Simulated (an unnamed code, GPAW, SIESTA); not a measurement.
# Code comparison for CaCo2Si2 (I4/mmm, 5 atoms in the cell)

Self-consistent single point.

```
CELL_PARAMETERS angstrom
     -1.93445     1.93445     4.93677
      1.93445    -1.93445     4.93677
      1.93445     1.93445    -4.93677
ATOMIC_POSITIONS crystal
  Ca 0.00000 0.00000 0.00000
  Co 0.25000 0.75000 0.50000
  Co 0.75000 0.25000 0.50000
  Si 0.63375 0.63375 0.00000
  Si 0.36625 0.36625 0.00000
```

Shared settings, as the unnamed code writes them: kpoints.mp_grid.grid = 5 5 5; scf.occupations.method = fermi_dirac; scf.occupations.width = 0.1 eV. Potentials and cutoffs stand in the table.

```json
[
 {"code": "GPAW", "model": "LDA (Perdew-Wang 92), GPAW PAW datasets LDA (gpaw-data 1.0.1)", "pressure (GPa)": "-4.88", "largest force (eV/Å)": "0.072", "cutoff": "800 eV"},
 {"code": "SIESTA", "model": "LDA PW92, numerical atomic orbitals DZP, PseudoDojo LDA standard norm-conserving potentials (rewritten from UPF to PSML)", "pressure (GPa)": "1.04", "largest force (eV/Å)": "0.369", "cutoff": "grid 400 Ry"},
 {"code": "unnamed code", "model": "LDA (PW92), PAW files made with PBE", "pressure (GPa)": "-5.90", "largest force (eV/Å)": "0.160", "cutoff": "420 eV"}
]
```

On the unnamed code's run: spin polarisation is off.

The spread over the programs that give each value: pressure within 6.94 GPa; largest force within 0.297 eV/Å.

SIESTA uses small atom-centred bases, whose incompleteness enters pressures, forces and empty levels differently from a plane-wave cutoff. The unnamed code's pressure is given at a fixed set of plane waves, as the other plane-wave codes print theirs; with its correction for the finite basis it is -5.86 GPa. In the pressure, SIESTA (by 6.43) lies more than 1 GPa from the median of the plane-wave programs. In the force vectors, SIESTA (by 0.253) lies more than 0.08 eV/Å from the median of the plane-wave programs.

On the base mesh (8 8 8) the same programs gave: the unnamed code pressure -5.93 GPa; GPAW pressure -4.91 GPa; SIESTA pressure 0.98 GPa. The forces are less converged at 5 5 5 than the pressures: on the base mesh the largest force is 0.112 eV/Å in the unnamed code and 0.024 eV/Å in GPAW.

The starting cell comes from a database of computed structures (which also holds hypothetical and non-ambient phases and stackings), without a prior relaxation at this level. Its lattice was rescaled by a random factor within 2.5 % of one.

Left out of this page: CP2K (on another mesh); FLEUR (not drawn, or without a comparable value).

Keys are those of the unnamed code.
